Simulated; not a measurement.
## HfO2: point defects

Base system: a 12-atom supercell of HfO$_{2}$ in the fluorite structure (space group Fm-3m, No. 225; a = 5.098 Å) at its relaxed geometry.

One neutral defect a cell, atoms relaxed at fixed cell.

Computed with an electronic-structure code, PBE, PAW, cutoff 420 eV, scalar-relativistic without spin-orbit coupling.

```json
[
 {"case": "perfect supercell", "pressure": "0.0 GPa", "largest displacement of a host atom from its site in the perfect cell": "–"},
 {"case": "O interstitial (started 2.21 Å from the nearest host atom), symmetric start", "pressure": "8.9 GPa", "largest displacement of a host atom from its site in the perfect cell": "0.06 Å"},
 {"case": "Hf interstitial (started 1.99 Å from the nearest host atom), off-centre start", "pressure": "32.6 GPa", "largest displacement of a host atom from its site in the perfect cell": "0.01 Å"},
 {"case": "O vacancy, symmetric start", "pressure": "-2.6 GPa", "largest displacement of a host atom from its site in the perfect cell": "0.00 Å"}
]
```

The magnetic state is the one reached from the starting moments; the real material's order can differ, and small cells can't hold many antiferromagnetic ones. The cell is small, so the values are those of an ordered compound at a high defect concentration; dilute-limit values will differ. The mesh was chosen for an insulator and is coarse for the gapless case. The O interstitial and the O vacancy started on symmetric sites and kept their symmetry, while the Hf interstitial started off-centre and relaxed to the symmetric site, so each may sit on a saddle. In so small a cell this symmetry pins all O atoms around the vacancy and all host Hf atoms around the interstitials, so the small displacements say little about an isolated defect. The O interstitial was run in a state with a moment of 2 μB per cell. Seeded moments were not kept for Hf interstitial (started 1.99 Å from the nearest host atom) and O vacancy. This is not the structure that HfO2 has at room temperature and ambient pressure.
